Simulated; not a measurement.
Output of an unnamed-code run (abridged):

```
WARN the atoms were moved onto the symmetric positions of the space group found under crystal.symmetry.tolerance 1.0e-5 (fractional …
WARN dft: RAYON_NUM_THREADS=1 ignored (pool sized by the plan → 1); use --threads N
Pseudopotentials: kind: paw
Pseudopotential: Zn, paw, valence charge 12
Pseudopotential: S, paw, valence charge 6
Crystal: 12 atoms, lattice volume = 239.097 Å³
Basis set: ecut = 420 eV, 4635 PW (Γ), exchange–correlation on 54×54×256 points (8 copies of the dense FFT grid, shifted against one another)
Bands: 66, of which v1, the nominal top of the filled ones, is band 54 counted from 1 (53 counted from 0)
Symmetry: 12 space group operations
Space group: P63mc (ITA 186), of the structure as read, at distance tolerance 6.2e-5 Å
k-points: 24 of 162
PAW frozen core: Zn, regenerated for the run's functional, and the local potential with it
PAW frozen core: S, regenerated for the run's functional, and the local potential with it
Initial density: superposition of atomic densities (chi_scale 0.1, normalization cell, long waves kept (reshape's long-wave potential 0.00 eV rms))
Initial wavefunctions: pseudopotential atomic-orbital guess
Eigensolver: davidson
Functional: x = pbesol(κ = 0.804, μ = 0.12345679012345678), c = pbesol(β = 0.046)
SCF iter   1: F=—  HF=-25005.076641 eV  |F-HF|=—  |Δ(HF+E_count)|=         —  Δρ=3.84e-2  dr2=1.97e0  ethr=3.10e-3  ⟨swp⟩=5.0  Hψ=6401  notcnv=0  defer=155
all-band conjugate gradients solve this SCF's bands
preconditioner: auto → Resta (q_TF=auto, 2.390 Å⁻¹)
SCF iter   2: F=—  HF=-25004.655808 eV  |F-HF|=—  |Δ(HF+E_count)|=   4.21e-1  Δρ=1.54e-2  dr2=4.24e-1  ethr=1.83e-3  ⟨swp⟩=2.0  Hψ=2977  notcnv=0  defer=230
SCF iter   3: F=—  HF=-25004.589546 eV  |F-HF|=—  |Δ(HF+E_count)|=   6.63e-2  Δρ=9.87e-3  dr2=1.47e-1  ethr=3.93e-4  ⟨swp⟩=2.0  Hψ=2665  notcnv=0  defer=237
SCF iter   4: F=—  HF=-25004.558695 eV  |F-HF|=—  |Δ(HF+E_count)|=   3.09e-2  Δρ=2.95e-3  dr2=1.33e-2  ethr=1.36e-4  ⟨swp⟩=2.0  Hψ=3025  notcnv=0  defer=239
SCF iter   5: F=—  HF=-25004.563049 eV  |F-HF|=—  |Δ(HF+E_count)|=   4.35e-3  Δρ=4.48e-4  dr2=6.02e-4  ethr=1.23e-5  ⟨swp⟩=2.1  Hψ=2582  notcnv=0  defer=239
SCF iter   6: F=—  HF=-25004.563713 eV  |F-HF|=—  |Δ(HF+E_count)|=   6.63e-4  Δρ=2.57e-4  dr2=1.67e-4  ethr=5.57e-7  ⟨swp⟩=2.1  Hψ=2807  notcnv=0  defer=239
SCF iter   7: F=—  HF=-25004.563875 eV  |F-HF|=—  |Δ(HF+E_count)|=   1.62e-4  Δρ=7.67e-5  dr2=6.18e-6  ethr=1.55e-7  ⟨swp⟩=2.0  Hψ=2715  notcnv=0  defer=234
SCF iter   8: F=—  HF=-25004.563966 eV  |F-HF|=—  |Δ(HF+E_count)|=   9.09e-5  Δρ=3.22e-5  dr2=1.30e-6  ethr=5.73e-9  ⟨swp⟩=2.0  Hψ=2634  notcnv=0  defer=158
SCF iter   9: F=—  HF=-25004.563966 eV  |F-HF|=—  |Δ(HF+E_count)|=   1.57e-7  Δρ=1.38e-5  dr2=2.89e-7  ethr=1.20e-9  ⟨swp⟩=2.0  Hψ=2614  notcnv=0  defer=158
SCF iter  10: F=-25004.563966 eV  HF=-25004.563966 eV  |F-HF|=1.96e-8  |Δ(HF+E_count)|=   8.08e-8  Δρ=2.87e-6  dr2=2.43e-8  ethr=9.26e-11  ⟨swp⟩=18.5  Hψ=10605  notcnv=0
SCF 1 converged in 10 iterations: F = -25004.563966 eV  dr2 = 2.43e-8
SCF converged after 10 iterations
Free energy (F): -25004.563966 eV
Harris-Foulkes:  -25004.563966 eV  (|F-HF|=1.96e-8)
Internal energy: -25004.563966 eV  (E = F + TS)
E sigma→0 (E₀):  -25004.563966 eV
Fermi energy:    5.547493 eV
--- Per-component energies (eV) ---
  E_band       = 3.905376
  E_kinetic    = 1516.091127
  E_local      = -13653.835421  (includes V_loc(G=0)·N_el)
  E_nonlocal   = 5135.246613
  E_hartree    = 5192.081025
  E_xc         = -993.066523
  E_vxc        = -801.641522  (∫ρ·V_xc dr)
  E_paw        = -14713.940148  (= ΣΔE_a)
  E_vpaw       = -2576.117701  (= ΣTr[D̂ρ^β])
  E_aug_tail   = -0.001524  (compensation charges beyond the density's cutoff)
  E_ewald      = -7492.294945
  E_core_change = 5.155831  (= ΣΔE_core)
  E_smearing   = -0.000000  (= −TS)
  E_closure    = -0.000000  (closes the sum)
  Σ components = -25004.563966   (vs F -25004.563966, Δ=0.00e0)
--- Forces (eV/Å), atoms counted from 1 ---
  atom   1  Zn     0.00000000     0.00000000     0.00150739
  atom   2  Zn    -0.00000000    -0.00000000     0.00150739
  atom   3  Zn     0.00000000     0.00000000    -0.00792163
  atom   4  Zn    -0.00000000    -0.00000000    -0.00792163
  atom   5  Zn    -0.00000000    -0.00000000     0.00698117
  atom   6  Zn     0.00000000     0.00000000     0.00698117
  atom   7  S     -0.00000000    -0.00000000     0.00311683
  atom   8  S      0.00000000     0.00000000     0.00311683
  atom   9  S     -0.00000000    -0.00000000    -0.00679879
  atom  10  S      0.00000000     0.00000000    -0.00679879
  atom  11  S     -0.00000000    -0.00000000     0.00310882
  atom  12  S      0.00000000     0.00000000     0.00310882
  max |Σ_I F_I| component: 1.24e-5 eV/Å
--- Stress (GPa, compression-positive) ---
       -2.631956       0.000000       0.000000
        0.000000      -2.631956      -0.000000
        0.000000      -0.000000      -2.627133
  P = ⅓ Tr σ = -2.6303 GPa (-26.303 kbar)
  The stress holds the Pulay correction. Without it, at fixed plane waves, as pw.x and ABINIT print it: P = -2.6990 GPa
--- Band table (eV; the first three rows and the last of 24) ---
  k-point 0: bands = ["-7.5531", "-7.3563", "-7.3414", "-6.8930", "-6.8786", "-6.6180", "-0.7996", "-0.7929", "-0.7899", "-0.7899", "-0.7814", "-0.7730", "-0.7730", "-0.7480", "-0.7480", "-0.7153", "-0.7153", "-0.7022", "-0.7022", "-0.6872", [...]
  k-point 1: bands = ["-7.5000", "-7.5000", "-7.1276", "-7.1276", "-6.6927", "-6.6927", "-0.7959", "-0.7959", "-0.7835", "-0.7835", "-0.7835", "-0.7835", "-0.7526", "-0.7526", "-0.7321", "-0.7321", "-0.7321", "-0.7321", "-0.6922", "-0.6922", [...]
  k-point 2: bands = ["-7.4699", "-7.2795", "-7.2648", "-6.8342", "-6.8196", "-6.5718", "-0.8084", "-0.8030", "-0.7894", "-0.7771", "-0.7736", "-0.7551", "-0.7420", "-0.7336", "-0.7301", "-0.7160", "-0.7066", "-0.6933", "-0.6830", "-0.6803", [...]
  k-point 23: bands = ["-6.3945", "-6.3945", "-6.3865", "-6.3865", "-6.3658", "-6.3658", "-0.7121", "-0.7121", "-0.6832", "-0.6832", "-0.6353", "-0.6353", "-0.5838", "-0.5838", "-0.5664", "-0.5664", "-0.5371", "-0.5371", "-0.4020", "-0.4020", [...]
```

The structure:

```xyz
12
Lattice="3.8323 0.0000 0.0000 -1.9162 3.3189 0.0000 0.0000 0.0000 18.7983" Properties=species:S:1:pos:R:3 pbc="T T T"
Zn     0.0000     2.2126    15.6639
Zn     1.9162     1.1063     6.2647
Zn     1.9162     1.1063    12.5358
Zn     0.0000     2.2126     3.1367
Zn     0.0000     0.0000     9.3980
Zn     0.0000     0.0000    18.7972
S      0.0000     2.2126    18.0110
S      1.9162     1.1063     8.6119
S      1.9162     1.1063    14.8828
S      0.0000     2.2126     5.4836
S      0.0000     0.0000    11.7510
S      0.0000     0.0000     2.3519
```

Q: What input produced this log?

A: Other spellings and defaults could give the same log, and not every line can be read from it. The input that was run (DFT, PBEsol, plane waves, PAW files made with PBE):

Unnamed-code input:
```yaml
# ZnS
crystal:
  lattice:
    - [3.83233100, 0.00000000, 0.00000000]
    - [-1.91616500, 3.31889600, 0.00000000]
    - [0.00000000, 0.00000000, 18.79828400]
  atoms:
    - { symbol: Zn, position: [0.33333300, 0.66666700, 0.83326000] }
    - { symbol: Zn, position: [0.66666700, 0.33333300, 0.33326000] }
    - { symbol: Zn, position: [0.66666700, 0.33333300, 0.66686000] }
    - { symbol: Zn, position: [0.33333300, 0.66666700, 0.16686000] }
    - { symbol: Zn, position: [0.00000000, 0.00000000, 0.49994000] }
    - { symbol: Zn, position: [0.00000000, 0.00000000, 0.99994000] }
    - { symbol: S, position: [0.33333300, 0.66666700, 0.95812000] }
    - { symbol: S, position: [0.66666700, 0.33333300, 0.45812000] }
    - { symbol: S, position: [0.66666700, 0.33333300, 0.79171000] }
    - { symbol: S, position: [0.33333300, 0.66666700, 0.29171000] }
    - { symbol: S, position: [0.00000000, 0.00000000, 0.62511000] }
    - { symbol: S, position: [0.00000000, 0.00000000, 0.12511000] }
basis:
  ecutwfc: 420.0
kpoints:
  mp_grid: { grid: [9, 9, 2] }
hamiltonian:
  xc: pbesol
  pseudopotentials: { paw: { folder: ./paw }, kind: paw }
scf:
  occupations: { method: fixed }
output:
  forces: true
  eigenvalues: true
  stress: true
```

The starting cell comes from a database of computed structures (which also holds hypothetical and non-ambient phases and stackings), without a prior relaxation at this level. Its lattice was rescaled by a random factor within 2.5 % of one. The unnamed code's pressure includes its estimate of the finite-basis (Pulay) stress.

The unnamed code is a program for electronic structure.
